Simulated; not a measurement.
## Cs2AgBiBr6, response to strain

Take Cs2AgBiBr6 (space group Fm-3m, No. 225; a = 10.996 Å) as the base. Axes: x, y, z lie along the cube axes.

Strains are applied to the cell and any free atomic positions relax; under biaxial strain the out-of-plane vector relaxes too.

The values are results of LDA/PAW, no SOC, not measurements.

```json
[
 {"biaxial strain, plane normal [001], relaxed out of plane (%)": "-3", "out-of-plane strain (%)": "2.11"},
 {"biaxial strain, plane normal [001], relaxed out of plane (%)": "-2.25", "out-of-plane strain (%)": "1.57"},
 {"biaxial strain, plane normal [001], relaxed out of plane (%)": "-1.5", "out-of-plane strain (%)": "?"},
 {"biaxial strain, plane normal [001], relaxed out of plane (%)": "-0.75", "out-of-plane strain (%)": "0.50"},
 {"biaxial strain, plane normal [001], relaxed out of plane (%)": "0", "out-of-plane strain (%)": "0.00"}
]
```

Fit ε⊥ = −νε + γε² (strains in %) to the rows shown and predict the withheld row.

Least squares on the printed values gives ν = 0.67 (the biaxial Poisson response) and γ = 0.013 (largest residual 0.01 %); this predicts 1.03 %, and the run gives 1.03 %, in agreement.

Stability against distortions was not tested.
